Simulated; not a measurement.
Structures of equal composition on the (100) surface of rock-salt TiN: Ta on all Ti sites of the second plane; Ta on all Ti sites of the top plane. The slabs share one bottom face, and each structure is named by its start. These are constructed structures in small cells; real faces may alloy, dewet or reconstruct in larger ones, and not all known structures of the face are among them. Slabs of about 13 Å with all that they carry, Fermi-Dirac smearing of 0.1 eV. Bottom of the slabs: a bare face, its two planes held. Relaxed from the named starts with such symmetry as they have, on meshes of like density; energies extrapolated to zero smearing; no spin-orbit coupling, no U. Spin-polarised runs, if any, are marked in brackets, and their order is one that fits the cell; the others ran without spin.

Host crystal: rock-salt TiN, a metal or without a clear band gap (PBE).

The numbers are results of PBE (plane waves to 420 eV, PAW), not measurements.

Rank these by energy per 1x1 cell (lowest first), as PBE gives it.

Ta on all Ti sites of the top plane (0.000 eV), Ta on all Ti sites of the second plane (0.302 eV)
